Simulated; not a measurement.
wurtzite ZnO, (10-10) cell, strained to ZnO +2.0% (held in plane at the lattice of ZnO strained by +2 %): strain +2.00 and +2.00 % in plane, -2.07 % along the normal after relaxing.

```
CELL_PARAMETERS angstrom
      3.34508     0.00000     0.00000
      0.00000     5.39968     0.00000
      0.00000     0.00000     5.56271
ATOMIC_POSITIONS crystal
  Zn 0.00000 0.00070 0.00202
  O  0.00000 0.37530 0.00457
  Zn 0.50000 0.50070 0.16464
  O  0.50000 0.87530 0.16209
  Zn 0.50000 0.00070 0.50202
  O  0.50000 0.37530 0.50457
  Zn 0.00000 0.50070 0.66464
  O  0.00000 0.87530 0.66209
```

Methods: PBE (plane waves to 420 eV, PAW); PBE with spin-orbit coupling (plane waves to 420 eV, PAW); HSE06 (plane waves to 420 eV, PAW); HSE06 with spin-orbit coupling (plane waves to 420 eV, PAW). Geometries and values that name no level are of the first. Values not marked SOC have no spin–orbit coupling; PBE gaps are too small against experiment. Its k-point mesh 9×6×6, Fermi–Dirac width 0.01 eV. HSE06 ran on meshes of its own (6×4×4, 5×3×3); its edges and gaps are taken over the mesh and over extra points off it, mostly where PBE has its edges.

All levels ran on one geometry.

| level | mesh | gap (eV) | valence edge over the mean potential (eV) | conduction edge (eV) |
|---|---|---|---|---|
| PBE | 9×6×6 | 0.64 | 2.92 | 3.56 |
| HSE06 | 6×4×4 | [?] | [?] | [?] |
| PBE+SOC | 9×6×6 | 0.64 | 2.93 | 3.56 |
| HSE06+SOC | 5×3×3 | [?] | [?] | [?] |

Question: Complete the blanks.

Answer: 
- HSE06, gap (eV): 2.30
- HSE06, valence edge over the mean potential (eV): 1.68
- HSE06, conduction edge (eV): 3.98
- HSE06+SOC, gap (eV): 2.30
- HSE06+SOC, valence edge over the mean potential (eV): 1.68
- HSE06+SOC, conduction edge (eV): 3.99
